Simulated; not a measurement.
Starting structure for a constructed model of the (111)A surface of zinc-blende ZnSe, Zn-terminated, 2x2 Se adatom at T4 (bottom of the slab: 2 H on 4 bottom sites).

```xyz
35
Lattice="8.1098 0.0000 0.0000 -4.0549 7.0233 0.0000 0.0000 0.0000 30.5000" Properties=species:S:1:pos:R:3 pbc="T T T"
Se     0.0000     0.0000     9.8188
Se     4.0549     0.0000     9.8188
Se    -2.0275     3.5117     9.8188
Se     2.0275     3.5117     9.8188
Zn     2.0275     1.1706    10.6465
Zn     6.0824     1.1706    10.6465
Zn     0.0000     4.6822    10.6465
Zn     4.0549     4.6822    10.6465
Se     2.0275     1.1706    13.1296
Se     6.0824     1.1706    13.1296
Se     0.0000     4.6822    13.1296
Se     4.0549     4.6822    13.1296
Zn     0.0000     2.3411    13.9573
Zn     4.0549     2.3411    13.9573
Zn    -2.0275     5.8528    13.9573
Zn     2.0275     5.8528    13.9573
Se     0.0000     2.3411    16.4404
Se     4.0549     2.3411    16.4404
Se    -2.0275     5.8528    16.4404
Se     2.0275     5.8528    16.4404
Zn     0.0000     0.0000    17.2681
Zn     4.0549     0.0000    17.2681
Zn    -2.0275     3.5117    17.2681
Zn     2.0275     3.5117    17.2681
Se     0.0000     0.0000    19.7512
Se     4.0549     0.0000    19.7512
Se    -2.0275     3.5117    19.7512
Se     2.0275     3.5117    19.7512
Zn     2.0275     1.1706    20.5789
Zn     6.0824     1.1706    20.5789
Zn     0.0000     4.6822    20.5789
Zn     4.0549     4.6822    20.5789
H      0.0000     0.0000     8.2488
H      2.0275     3.5117     8.2488
Se     4.0549     0.0000    22.2512
```

Computed with PBE (plane waves to 420 eV, PAW).

Model: 35-atom slab, 14.0 Å thick at the start with caps and adatoms, 3x3x1 mesh, Fermi-Dirac 0.025 eV, dipole correction, 8 atoms held, the rest relaxed; held to the start's symmetry, so lower structures may exist; no spin, no spin-orbit, no U. Held atoms (counted from 1): 9, 10, 11, 12, 13, 14, 15, 16.

Task: Which atoms move most when this structure relaxes, how far, and what energy is gained?

Result: the energy falls by 3.67 eV; 1 Se–Se bonds broke. In PBE it lies 0.04 eV a 1x1 cell over the lowest computed structure of the same composition (2x2 Se adatom at H3). Moves over a fifth of the largest (Å, atoms counted from 1):

| atom | Δx | Δy | Δz |
|---|---|---|---|
| Se26 | 0.00 | 0.00 | -0.63 |
| Zn22 | 0.00 | 0.00 | -0.50 |
| Zn29 | 0.38 | -0.22 | 0.12 |
| Zn30 | -0.38 | -0.22 | 0.12 |
| Zn31 | 0.00 | 0.44 | 0.12 |
| Zn32 | 0.00 | 0.00 | -0.42 |
| H33 | 0.05 | -0.02 | 0.33 |
| H34 | 0.05 | -0.04 | 0.33 |
| Se25 | 0.00 | 0.08 | 0.26 |
| Se27 | 0.07 | -0.04 | 0.25 |
| Se28 | -0.06 | -0.04 | 0.26 |
| Zn6 | -0.22 | 0.13 | -0.01 |
| Zn7 | -0.22 | 0.12 | -0.01 |
| Se1 | -0.02 | 0.01 | 0.24 |
| Se4 | -0.02 | 0.01 | 0.24 |
| Se3 | 0.02 | -0.01 | -0.23 |
| Zn8 | 0.19 | -0.11 | 0.03 |
| Se2 | 0.02 | -0.01 | -0.21 |
| Zn5 | 0.18 | -0.10 | 0.00 |
| Zn21 | 0.00 | 0.04 | 0.17 |
| Zn23 | 0.03 | -0.02 | 0.16 |
| Zn24 | -0.03 | -0.02 | 0.17 |
| Se35 | 0.00 | 0.00 | 0.17 |

Path of the relaxation:

```
step  E − E_final (eV)
----  ----------------
1                3.666
2                1.895
3                0.885
4                0.166
6                0.005
7                0.001
8                0.000
9                0.000
```
